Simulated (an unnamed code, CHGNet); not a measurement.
For BiOF (P4/nmm, No. 129), the machine-learned potential CHGNet 0.3.0 (trained on PBE and PBE+U data) gives:

| Property | Value |
|---|---|
| equilibrium lattice constant a | 3.784 Å |
| lattice parameter c | 6.248 Å |

What does PBEsol (PAW; the unnamed code) give for the same quantities?


- lattice constant a: 3.736 Å (drops by 1.3 %)
- lattice parameter c: 6.164 Å (falls by 1.3 %)

Changes are worked out from the printed values.

Unless a cell is named, each level is at its own relaxed cell (CHGNet 0.3.0 14.91, PBEsol 14.34 Å³/atom).

Levels without +SOC leave out spin–orbit coupling, which shifts energies and cells of such heavy elements.

Caveats: the cell comes from a level without a dispersion term, which matters for the spacing of layers, chains or molecules (PBEsol). The unnamed code's density-functional and Hartree–Fock values are scalar-relativistic unless marked +SOC, with PAW data made under PBE.
